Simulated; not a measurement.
```
CELL_PARAMETERS angstrom
      3.84922     0.00000     0.00000
     -1.92461     3.33352     0.00000
      0.00000     0.00000    59.58823
ATOMIC_POSITIONS crystal
  Zn 0.00000 0.00000 0.00027
  S  0.00000 0.00000 0.03960
  Zn 0.33333 0.66667 0.05282
  S  0.33333 0.66667 0.09236
  Zn 0.66667 0.33333 0.10558
  S  0.66667 0.33333 0.14510
  Zn 0.00000 0.00000 0.15833
  S  0.00000 0.00000 0.19785
  Zn 0.33333 0.66667 0.21107
  S  0.33333 0.66667 0.25060
  Zn 0.66667 0.33333 0.26382
  S  0.66667 0.33333 0.30334
  Zn 0.00000 0.00000 0.31656
  S  0.00000 0.00000 0.35610
  Zn 0.33333 0.66667 0.36927
  Se 0.33333 0.66667 0.41078
  Zn 0.66667 0.33333 0.42680
  Se 0.66667 0.33333 0.46811
  Zn 0.00000 0.00000 0.48413
  Se 0.00000 0.00000 0.52545
  Zn 0.33333 0.66667 0.54148
  Se 0.33333 0.66667 0.58279
  Zn 0.66667 0.33333 0.59882
  Se 0.66667 0.33333 0.64014
  Zn 0.00000 0.00000 0.65616
  Se 0.00000 0.00000 0.69748
  Zn 0.33333 0.66667 0.71351
  Se 0.33333 0.66667 0.75482
  Zn 0.66667 0.33333 0.77085
  Se 0.66667 0.33333 0.81216
  Zn 0.00000 0.00000 0.82819
  Se 0.00000 0.00000 0.86951
  Zn 0.33333 0.66667 0.88554
  Se 0.33333 0.66667 0.92685
  Zn 0.66667 0.33333 0.94288
  Se 0.66667 0.33333 0.98418
```

Methods: PBE (plane waves to 420 eV, PAW); HSE06 (plane waves to 420 eV, PAW). Geometries and values that name no level are of the first. Scalar-relativistic, without spin–orbit coupling; PBE gaps are too small against experiment. Its k-point mesh 9×9×1, Fermi–Dirac width 0.01 eV. HSE06 ran on meshes of its own (6×6×2); its edges and gaps are taken over the mesh and over extra points off it, mostly where PBE has its edges.

### Question
This cell holds two materials in layers. Name them, and give its gap and band alignment.

### Answer
A (111) superlattice of 7 double layers of ZnS and 11 of ZnSe (both in the zinc blende type), in-plane lattice that of ZnS; the cell holds Zn18S7Se11. Offsets are the edge of ZnSe less that of ZnS.
- strain of bulk ZnSe held on this lattice, in plane and along the normal: -5.04 %, then +3.24 %
- PBE gap of the superlattice over the mesh and listed points off it: 1.12 eV
- slope of the mean potential energy in ZnS: +0.6 MV/cm × e
- slope of the mean potential energy in ZnSe: -0.4 MV/cm × e
- valence offset, ZnSe less ZnS (PBE): +0.85 eV
- valence offset, ZnSe less ZnS (HSE06 edges on the PBE line-up): +0.95 eV
